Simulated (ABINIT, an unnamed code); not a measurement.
An unnamed-code input for a self-consistent single point of ScIn (P4/mmm, 2 atoms in the cell) (DFT, PBEsol, plane waves, PAW files made with PBE):

Unnamed-code input:
```yaml
crystal:
  lattice:
    - [3.244142, 0.000000, 0.000000]
    - [0.000000, 3.244142, 0.000000]
    - [0.000000, 0.000000, 4.447188]
  atoms:
    - { symbol: Sc, position: [0.000000, 0.000000, 0.000000], spin: 1.0 }
    - { symbol: In, position: [0.500000, 0.500000, 0.500000] }
basis:
  ecutwfc: 420.0 eV
kpoints:
  mp_grid: { grid: [8, 8, 6] }
hamiltonian:
  xc: pbesol
  pseudopotentials: { paw: { folder: ./paw }, kind: paw }
magnetization:
  spin_polarized: true
scf:
  occupations: { method: gaussian, width: 0.2 eV }
output:
  forces: true
  eigenvalues: true
  stress: true
```

Problem. Write the same calculation as an input for ABINIT.

Solution. This is the input that was run; spellings and numerical settings could be chosen otherwise.

```
# ScIn, PseudoDojo nc-sr-04 PBEsol standard
pp_dirpath "./"
pseudos "Sc.upf, In.upf"
acell 3*1.0
rprim
         6.1305398894    0.0000000000    0.0000000000
         0.0000000000    6.1305398894    0.0000000000
         0.0000000000    0.0000000000    8.4039673447
natom 2
ntypat 2
znucl 21 49
typat 1 2
xred
         0.0000000000    0.0000000000    0.0000000000
         0.5000000000    0.5000000000    0.5000000000
ecut 39
nsppol 2
spinat
      0 0 1
      0 0 0
occopt 7
tsmear 0.2 eV
nband 18
kptopt 1
ngkpt 8 8 6
nshiftk 1
shiftk 0 0 0
nstep 100
tolvrs 1.0e-11
prtwf 0
prtden 0
enunit 1
```

Basis, cutoffs, solver keys and any potentials are the target program's own. This input uses DFT, PBEsol, plane waves, norm-conserving pseudopotentials (PseudoDojo nc-sr-04 PBEsol standard). Both were run: pressure -5.09 GPa in the unnamed code and -5.02 in ABINIT; size of the net moment 0.14 μB/atom in the unnamed code and 0.14 in ABINIT. The unnamed code's pressure is the one without its finite-basis correction.

On the unnamed code: the starting cell comes from a database of computed structures (which also holds hypothetical and non-ambient phases and stackings), without a prior relaxation at this level. Its lattice was rescaled by a random factor within 2.5 % of one. The moments shrank to a small part of their start, a low-spin state that need not be the lowest. With a pressure of about -5 GPa the cell is away from its equilibrium volume at this level.

On ABINIT: the starting cell comes from a database of computed structures (which also holds hypothetical and non-ambient phases and stackings), without a prior relaxation at this level. Its lattice was rescaled by a random factor within 2.5 % of one. The moments shrank to a small part of their start, a low-spin state that need not be the lowest. With a pressure of about -5 GPa the cell is away from its equilibrium volume at this level.
